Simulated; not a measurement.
Phonon-limited transport in metals: compounds that share space group P6_3/mmc and stoichiometry, the program with PBEsol, DFPT electron-phonon coupling, linearised Boltzmann equation; geometry: relaxed with this functional, without spin-orbit coupling.

| Compound | volume per atom (Å³) | resistivity at 300 K | mean free path at 300 K | electron-phonon coupling λ | logarithmic mean phonon energy |
|---|---|---|---|---|---|
| Os | 13.9 | 7.2 μΩ·cm | 8.7 nm | ___ | 20 meV |
| Re | 14.6 | 12.6 μΩ·cm | 5.6 nm | 0.68 | 15.4 meV |
| Hf | 21.6 | 30 μΩ·cm | 5.1 nm | 0.41 | ___ |
| Lu | 27.4 | 43 μΩ·cm | 2.8 nm | 0.57 | 9.0 meV |
| Ru | 13.3 | ___ | 9.2 nm | 0.44 | ___ |

Task: Fill in the missing entries.

Result: 
- Os, electron-phonon coupling λ: 0.41
- Hf, logarithmic mean phonon energy: 10.9 meV
- Ru, resistivity at 300 K: 6.2 μΩ·cm
- Ru, logarithmic mean phonon energy: 24 meV

Metals; harmonic phonons alone scatter; means over directions. The mean free path is weighted by the current that each state carries. Halving the electron mesh moves these values by up to 5 %; q meshes are mostly untested. Some of the runs warned that the eigensolver left states short of its tolerance. Spin-orbit coupling is left out.

The missing spin-orbit coupling matters most for Hf (P6_3/mmc), Lu (P6_3/mmc), Os (P6_3/mmc), Re (P6_3/mmc).
